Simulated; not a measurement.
```yaml
crystal:
  lattice:
    - [7.01270, 0.00000, 0.00000]
    - [0.00000, 6.67414, 0.00000]
    - [0.00000, 0.00000, 12.14616]
  atoms:
    - { symbol: Ga, position: [0.99987, 0.00099, 0.00017] }
    - { symbol: As, position: [0.00034, 0.37526, 0.99978] }
    - { symbol: Ga, position: [0.66680, 0.50099, 0.00017] }
    - { symbol: As, position: [0.66633, 0.87526, 0.99978] }
    - { symbol: Ga, position: [0.50022, 0.00100, 0.16682] }
    - { symbol: As, position: [0.50001, 0.37525, 0.16687] }
    - { symbol: Ga, position: [0.16645, 0.50100, 0.16682] }
    - { symbol: As, position: [0.16666, 0.87525, 0.16687] }
    - { symbol: Ga, position: [0.00002, 0.00119, 0.33361] }
    - { symbol: As, position: [0.00012, 0.37535, 0.33361] }
    - { symbol: Ga, position: [0.66665, 0.50119, 0.33361] }
    - { symbol: As, position: [0.66655, 0.87535, 0.33361] }
    - { symbol: Ga, position: [0.50022, 0.00100, 0.50039] }
    - { symbol: As, position: [0.50001, 0.37525, 0.50034] }
    - { symbol: Ga, position: [0.16645, 0.50100, 0.50039] }
    - { symbol: As, position: [0.16666, 0.87525, 0.50034] }
    - { symbol: Ga, position: [0.99987, 0.00099, 0.66704] }
    - { symbol: As, position: [0.00034, 0.37526, 0.66744] }
    - { symbol: Ga, position: [0.66680, 0.50099, 0.66704] }
    - { symbol: As, position: [0.66633, 0.87526, 0.66744] }
    - { symbol: Al, position: [0.49967, 0.00073, 0.83361] }
    - { symbol: As, position: [0.49919, 0.37373, 0.83361] }
    - { symbol: Al, position: [0.16699, 0.50073, 0.83361] }
    - { symbol: As, position: [0.16748, 0.87373, 0.83361] }
```

Level of theory: PBE (plane waves to 420 eV, PAW). No spin–orbit coupling; PBE gaps are too small against experiment. Its k-point mesh 5×5×3, Fermi–Dirac width 0.01 eV.

This cell holds two materials in layers. Name them, and give its gap.

A (11-20) superlattice of 5 layers of GaAs and 1 of AlAs (both in the wurtzite type), in-plane lattice that of GaAs; the cell holds Ga10As12Al2 (GaAs and AlAs held in this type, which need not be the stable form).
* **strain of bulk AlAs held on this lattice, in plane and along the normal**: +0.19 and +0.47 %, then -0.17 %
* **PBE gap of the superlattice over the mesh and listed points off it**: 0.43 eV
